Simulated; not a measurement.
Start from InSb in the zinc blende structure (space group F-43m, No. 216; a = 6.5561 Å). Axes: x, y, z lie along the cube axes.

Computed with an electronic-structure code, r2SCAN, PAW, cutoff 500 eV, no spin-orbit coupling.

Strains are applied to the cell and any free atomic positions relax.

One change was made to it. Results:

The pressure (mean of the normal stresses, compression positive) is still 0.0 GPa; the valley order (the lowest conduction-band minima on the path, energy above the VBM, named in the base's zone) becomes Γ 0.01 eV; L along [1-11] 0.65 eV; L along [11-1] 0.80 eV; a point along [001], about 0.8 Å⁻¹ from Γ 1.40 eV (base: Γ 0.02 eV; L along ⟨111⟩ 0.77 eV; a point along ⟨100⟩, about 0.8 Å⁻¹ from Γ 1.48 eV); the energy goes up by 1.0 meV/atom; the shortest interatomic distance decreases by 0.006 Å (2.839 Å → 2.833 Å).

### Question
Which change produced these results?
(A) tensor shear ε_xy = +1.43 %
(B) tensor shear ε_xy = +2.00 %
(C) tensor shear ε_xy = +0.86 %
(D) tensor shear ε_xy = +1.71 %

### Answer
C, tensor shear ε_xy = +0.86 %. For comparison, the valley order in the other runs: tensor shear ε_xy = +1.43 % gives Γ 0.01 eV; L along [1-1-1] 0.56 eV; L along [111] 0.81 eV; a point along [001], about 0.9 Å⁻¹ from Γ 1.32 eV; tensor shear ε_xy = +2.00 % gives Γ 0.01 eV; L along [1-1-1] 0.47 eV; L along [111] 0.81 eV; X along [001] 1.20 eV; tensor shear ε_xy = +1.71 % gives Γ 0.01 eV; L along [1-1-1] 0.52 eV; L along [111] 0.81 eV; X along [001] 1.26 eV.

Spin-orbit coupling, missing from the scalar runs, can matter with Sb. No phonon test of stability was made. The final runs are not spin-polarised.
